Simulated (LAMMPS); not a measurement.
Symmetric tilt boundaries about [1-10] in CdTe (zinc blende) at 0 K, each the lowest of many starting structures.

All values are model results, not measurements: classical force field (static), pair style bop, file CdTeSe.bop.table; code LAMMPS.

```csv
rotation (°),energy,Σ,excess volume,plane
38.9,0.673 J/m²,9,0.37 Å,(114)
70.5,0.621 J/m²,3,0.77 Å,(112)
130,0.406 J/m²,11,0.06 Å,(332)
```

Caution: the lowest energy was reached by under three starts, so a lower structure may have been missed.

Caution: in zinc blende a boundary also has a polarity, which the axes of the two grains fix.
